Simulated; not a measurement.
Start of a relaxation of hexagonal WC (1 0 0) on zinc-blende InSb (0 0 1) (film strained to the substrate, started from cuts of the bulks and a machine-learned relaxation; slabs In8Sb8 and W20C20, which can lie off the formulas), prepared with a machine-learned potential:

```yaml
crystal:
  lattice:
    - [6.63751, 0.00000, -0.01232]
    - [0.00000, 6.63751, 0.00279]
    - [-3.37279, 2.77842, 22.93111]
  atoms:
    - { symbol: In, position: [0.11401, 0.86384, 0.25339] }
    - { symbol: In, position: [0.60166, 0.35198, 0.25368] }
    - { symbol: In, position: [0.56726, 0.85287, 0.11026] }
    - { symbol: In, position: [0.05790, 0.36135, 0.10629] }
    - { symbol: In, position: [0.21871, 0.63531, 0.49386] }
    - { symbol: In, position: [0.65829, 0.05126, 0.51422] }
    - { symbol: In, position: [0.73930, 0.86254, 0.39734] }
    - { symbol: In, position: [0.22125, 0.36818, 0.39484] }
    - { symbol: Sb, position: [0.80734, 0.12703, 0.18151] }
    - { symbol: Sb, position: [0.30331, 0.62220, 0.18140] }
    - { symbol: Sb, position: [0.42693, 0.32571, 0.03866] }
    - { symbol: Sb, position: [0.92542, 0.82543, 0.03964] }
    - { symbol: Sb, position: [0.15229, 0.07639, 0.50371] }
    - { symbol: Sb, position: [0.67192, 0.54991, 0.50365] }
    - { symbol: Sb, position: [0.38923, 0.07963, 0.33127] }
    - { symbol: Sb, position: [0.88044, 0.58812, 0.32456] }
    - { symbol: W, position: [0.00537, 0.91644, 0.60891] }
    - { symbol: W, position: [0.20490, 0.51123, 0.61184] }
    - { symbol: W, position: [0.60761, 0.70709, 0.60805] }
    - { symbol: W, position: [0.80062, 0.31280, 0.61036] }
    - { symbol: W, position: [0.40271, 0.10586, 0.61004] }
    - { symbol: C, position: [0.91946, 0.60306, 0.63546] }
    - { symbol: C, position: [0.11552, 0.20235, 0.63563] }
    - { symbol: C, position: [0.51428, 0.39797, 0.63487] }
    - { symbol: C, position: [0.71870, 0.99659, 0.63795] }
    - { symbol: C, position: [0.31848, 0.79790, 0.63584] }
    - { symbol: W, position: [0.25676, 0.96451, 0.71415] }
    - { symbol: W, position: [0.45882, 0.56486, 0.71421] }
    - { symbol: W, position: [0.85731, 0.76501, 0.71361] }
    - { symbol: W, position: [0.05771, 0.36521, 0.71469] }
    - { symbol: W, position: [0.65737, 0.16433, 0.71432] }
    - { symbol: C, position: [0.17624, 0.65046, 0.74931] }
    - { symbol: C, position: [0.37457, 0.24829, 0.74938] }
    - { symbol: C, position: [0.77471, 0.45005, 0.74867] }
    - { symbol: C, position: [0.97569, 0.04937, 0.74937] }
    - { symbol: C, position: [0.57499, 0.84844, 0.74918] }
    - { symbol: W, position: [0.51368, 0.01742, 0.82208] }
    - { symbol: W, position: [0.71398, 0.61788, 0.82201] }
    - { symbol: W, position: [0.11314, 0.81759, 0.82206] }
    - { symbol: W, position: [0.31367, 0.41770, 0.82195] }
    - { symbol: W, position: [0.91329, 0.21749, 0.82205] }
    - { symbol: C, position: [0.43320, 0.70347, 0.85771] }
    - { symbol: C, position: [0.62829, 0.30293, 0.85570] }
    - { symbol: C, position: [0.03429, 0.50281, 0.85579] }
    - { symbol: C, position: [0.23169, 0.10025, 0.85789] }
    - { symbol: C, position: [0.83166, 0.90245, 0.85636] }
    - { symbol: W, position: [0.77088, 0.07504, 0.93143] }
    - { symbol: W, position: [0.97035, 0.66616, 0.93158] }
    - { symbol: W, position: [0.37090, 0.87031, 0.93210] }
    - { symbol: W, position: [0.57614, 0.47065, 0.93234] }
    - { symbol: W, position: [0.16650, 0.26962, 0.93241] }
    - { symbol: C, position: [0.68580, 0.76311, 0.96197] }
    - { symbol: C, position: [0.88353, 0.35961, 0.95654] }
    - { symbol: C, position: [0.28909, 0.55766, 0.96203] }
    - { symbol: C, position: [0.48462, 0.15775, 0.96200] }
    - { symbol: C, position: [0.08772, 0.95111, 0.96267] }
```

Computed with PBE (plane waves to 420 eV, PAW). Spin–orbit coupling is left out; the runs are not spin-polarised. Its k-point mesh 4×4×1, Fermi–Dirac width 0.05 eV.

Held fixed: cell quantities a, b, gamma; free forces relaxed under 0.04 eV/Å.

Q: What does it relax into, and how much energy is released?

A: The energy falls by 3.828 eV, and the end has space group P1.

```yaml
crystal:
  lattice:
    - [6.63666, 0.00264, 0.10669]
    - [0.00213, 6.63086, -0.29689]
    - [-2.96151, 1.73955, 22.17752]
  atoms:
    - { symbol: In, position: [0.98153, 0.87320, 0.23829] }
    - { symbol: In, position: [0.49480, 0.36918, 0.23850] }
    - { symbol: In, position: [0.42631, 0.89153, 0.07594] }
    - { symbol: In, position: [0.93374, 0.39497, 0.07638] }
    - { symbol: In, position: [0.37649, 0.61952, 0.49183] }
    - { symbol: In, position: [0.65608, 0.02431, 0.50076] }
    - { symbol: In, position: [0.54629, 0.85862, 0.38584] }
    - { symbol: In, position: [0.12694, 0.42376, 0.38940] }
    - { symbol: Sb, position: [0.71496, 0.13660, 0.16156] }
    - { symbol: Sb, position: [0.21326, 0.63323, 0.16472] }
    - { symbol: Sb, position: [0.41937, 0.39569, 0.05097] }
    - { symbol: Sb, position: [0.91735, 0.89435, 0.04911] }
    - { symbol: Sb, position: [0.14089, 0.13227, 0.50992] }
    - { symbol: Sb, position: [0.88541, 0.56908, 0.51053] }
    - { symbol: Sb, position: [0.26594, 0.11649, 0.31276] }
    - { symbol: Sb, position: [0.77552, 0.60972, 0.31651] }
    - { symbol: W, position: [0.04258, 0.84395, 0.60479] }
    - { symbol: W, position: [0.23902, 0.44200, 0.60323] }
    - { symbol: W, position: [0.64302, 0.64836, 0.60425] }
    - { symbol: W, position: [0.84871, 0.24602, 0.60356] }
    - { symbol: W, position: [0.44474, 0.04225, 0.60560] }
    - { symbol: C, position: [0.95816, 0.53926, 0.64108] }
    - { symbol: C, position: [0.15716, 0.14155, 0.64096] }
    - { symbol: C, position: [0.55726, 0.34135, 0.63703] }
    - { symbol: C, position: [0.75965, 0.94056, 0.63943] }
    - { symbol: C, position: [0.35447, 0.74069, 0.63829] }
    - { symbol: W, position: [0.28716, 0.93207, 0.71531] }
    - { symbol: W, position: [0.48644, 0.53214, 0.71435] }
    - { symbol: W, position: [0.88782, 0.73224, 0.71550] }
    - { symbol: W, position: [0.08739, 0.33251, 0.71569] }
    - { symbol: W, position: [0.68725, 0.13277, 0.71460] }
    - { symbol: C, position: [0.20256, 0.62763, 0.75242] }
    - { symbol: C, position: [0.40163, 0.22856, 0.75218] }
    - { symbol: C, position: [0.80099, 0.42832, 0.75197] }
    - { symbol: C, position: [0.00163, 0.02837, 0.75233] }
    - { symbol: C, position: [0.60141, 0.82801, 0.75183] }
    - { symbol: W, position: [0.53060, 0.01989, 0.82732] }
    - { symbol: W, position: [0.73118, 0.62027, 0.82669] }
    - { symbol: W, position: [0.13203, 0.81987, 0.82750] }
    - { symbol: W, position: [0.33157, 0.41996, 0.82732] }
    - { symbol: W, position: [0.93016, 0.21933, 0.82681] }
    - { symbol: C, position: [0.44668, 0.71691, 0.86478] }
    - { symbol: C, position: [0.64530, 0.31691, 0.86381] }
    - { symbol: C, position: [0.04574, 0.51438, 0.86382] }
    - { symbol: C, position: [0.24518, 0.11440, 0.86487] }
    - { symbol: C, position: [0.84506, 0.91584, 0.86290] }
    - { symbol: W, position: [0.77469, 0.10947, 0.93832] }
    - { symbol: W, position: [0.97466, 0.70547, 0.93827] }
    - { symbol: W, position: [0.37632, 0.90705, 0.94243] }
    - { symbol: W, position: [0.57736, 0.50749, 0.93896] }
    - { symbol: W, position: [0.17261, 0.30737, 0.93892] }
    - { symbol: C, position: [0.69357, 0.81056, 0.96943] }
    - { symbol: C, position: [0.88855, 0.40335, 0.97401] }
    - { symbol: C, position: [0.29199, 0.59562, 0.96974] }
    - { symbol: C, position: [0.48203, 0.21240, 0.96995] }
    - { symbol: C, position: [0.08032, 0.99688, 0.96952] }
```
